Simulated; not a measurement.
```xyz
60
Lattice="7.5001 4.3279 -0.0046 -2.4972 4.3230 -0.0023 -0.0031 -0.0090 13.5005" Properties=species:S:1:pos:R:3 pbc="T T T"
Al    -2.4816     4.3127    11.4926
Ga     2.4882     4.3200    11.5585
Al    -0.0101     5.7744     2.4706
Ga     0.0473     2.8878     7.0398
Ga     5.0061     5.7542     2.5430
Ga     2.4531     7.1914     7.0675
Ga     7.5072     4.3615     4.8050
Ga     2.4902     4.2812     4.8131
Al     2.5118     1.4384     9.2431
Al    -0.0001     2.8835     0.2304
Ga     4.9877     5.7551     9.2935
Ga     4.9964     2.8851     0.3050
Ga     5.0422     8.6545     1.9222
Ga     2.4587     4.3212     1.9512
Al     0.0113     5.7530     6.5124
Ga     0.0164     2.8693    10.9143
Ga     4.9913     5.7733     6.4349
Ga     2.4906     7.2084    10.9338
Ga     0.0182     0.0053     8.6821
Al     2.4803     4.3043     8.7651
Ga     2.4607     1.4114    13.1885
Ga     0.0059     2.9202     4.1723
Ga     5.0366     5.7866    13.1699
Ga     4.9892     2.8470     4.1847
O     -1.5026     2.8922     5.6235
O      3.4392     2.8147     5.6692
O      0.9667     4.3495    10.0709
O      0.9714     1.5240     1.1379
O      6.0212     4.3475    10.1611
O      3.4888     5.7568     1.1098
O      5.7468     4.1880     5.6392
O      0.7383     4.2452     5.6474
O      0.8400     1.2836    10.1455
O      5.8358     7.0826     1.0877
O      3.2211     5.6050    10.0919
O      3.2476     2.7226     1.1536
O      6.5181     5.7847     7.8863
O      1.4995     5.6914     7.8999
O      1.4797     2.9082    12.4103
O     -0.9452     4.3897     3.3395
O      4.0600     7.2442    12.3358
O      4.0039     4.3172     3.3906
O      4.2300     7.0807     7.8748
O      1.8027     2.7480     7.9143
O     -0.8167     4.1476    12.3833
O     -0.7531     1.3188     3.3994
O      4.2387     4.1939    12.3634
O      1.6656     5.6239     3.3317
O     -0.7211     4.4967     7.8808
O      4.1655     4.4370     7.9130
O      1.7235     5.8976    12.3689
O      1.7639     2.9554     3.3693
O     -0.6785     1.5164    12.3824
O      4.2549     7.3392     3.3619
O      0.8332     1.5731     5.6786
O      3.2426     5.8831     5.6138
O      3.2181     2.9789    10.0847
O      0.6855     4.4182     1.1191
O     -1.7594     3.0170    10.1536
O      5.7705     4.4544     1.1250
```

The mixing enthalpy is taken against the end members in the corundum type (which need not be the stable form of Ga2O3), relaxed in the same cell and mesh.

Calculation: PBE (plane waves to 420 eV, PAW). No spin–orbit coupling; PBE gaps are too small against experiment. Its k-point mesh 3×4×2, Fermi–Dirac width 0.01 eV.

Give the composition and order of this alloy cell, and its volume, bond lengths, mixing enthalpy and gap.

A 60-atom cell of (Al,Ga)2O3 started in the corundum structure, site fractions Al 0.250, Ga 0.750, short-range order 0.00 in the first shell of the mixed sites (0 is random, a negative value favours unlike neighbours), space group P1 at the end.
```
Property                                                                                               Result
----------------------------------------------------------  -------------------------------------------------
volume per atom                                                                                       9.73 Å³
Ga–O bonds                                                      2.023 Å on average, from 1.928 to 2.184 (108)
Al–O bonds                                                       1.952 Å on average, from 1.870 to 2.048 (36)
mixing enthalpy per site of the mixed sublattice                                                       20 meV
departure of the mean lattice parameter from Vegard's line  under 0.15 %, inside the noise of the relaxations
PBE gap over the mesh and listed points off it                                                        3.03 eV
```
